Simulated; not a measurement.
Consider the following.

```xyz
2
Lattice="-0.0692 2.8905 2.8905 2.8905 -0.0692 2.8905 2.8905 2.8905 -0.0692" Properties=species:S:1:pos:R:3 pbc="T T T"
In    -0.0127    -0.0127    -0.0127
P      1.4406     1.4406     1.4406
```

Computed with r2SCAN with spin-orbit coupling, rigid bands (plane waves, PAW). Condition of this run: uniaxial stress along [111] of 3 GPa (compression positive) (the target of the relaxation). How the cell was made: cell and atoms relaxed with PBEsol, then loaded as said.

Question: What conductivity effective mass do dilute holes have at 300 K, taken from the conductivity averaged over directions?

Answer: 0.31 mₑ. Under this stress the holes are much lighter along [111] than across it.

Question: What conductivity effective mass do dilute electrons have at 300 K, averaged in the same way?

Answer: 0.094 mₑ.

Question: And the band gap?

Answer: 1.01 eV at this level; semilocal functionals usually fall short of the measured gap.

Rigid bands, one relaxation time for all states, no polarons. Geometry: cell and atoms relaxed with PBEsol.
